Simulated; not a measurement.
## Thermal expansion of Be2C (Fm-3m)

Method: quasi-harmonic approximation, LDA functional, plane-wave PAW; phonon mesh 5×5×5, k mesh 10×10×10. The cell is a database entry relaxed within its symmetry; it need not be the phase found at ambient conditions.

| T (K) | α_L (10⁻⁶/K) | C_P (J/mol/K) | bulk modulus B_T (GPa) | γ |
|---|---|---|---|---|
| 100 | 0.5 | 2.8 | 209 | 1.26 |
| 200 | 3.5 | 20.0 | 208 | 1.30 |
| 300 | 6.6 | 38.2 | 206 | 1.29 |
| 400 | 8.8 | 50.5 | 204 | 1.29 |
| 500 | 10.2 | 58.5 | 201 | 1.29 |
| 600 | 11.2 | 63.7 | 198 | 1.30 |
| 700 | 12.0 | 67.3 | 196 | 1.30 |
| 800 | 12.5 | 70.0 | 193 | 1.30 |
| 900 | 13.0 | 72.1 | 189 | 1.31 |
| 1000 | 13.5 | 73.7 | 186 | 1.31 |

```
Property                                         Result
---------------------------------------  --------------
conventional lattice constants at 300 K     a = 4.295 Å
entropy at 300 K                         19.1 J/(mol K)
adiabatic bulk modulus at 300 K                 208 GPa
bulk modulus without vibrations                 217 GPa
zero-point volume expansion                      1.70 %
```

Values include zero-point motion; explicit anharmonicity at fixed volume is left out.

The crystal is held in this phase throughout; melting and phase transitions are not modelled.
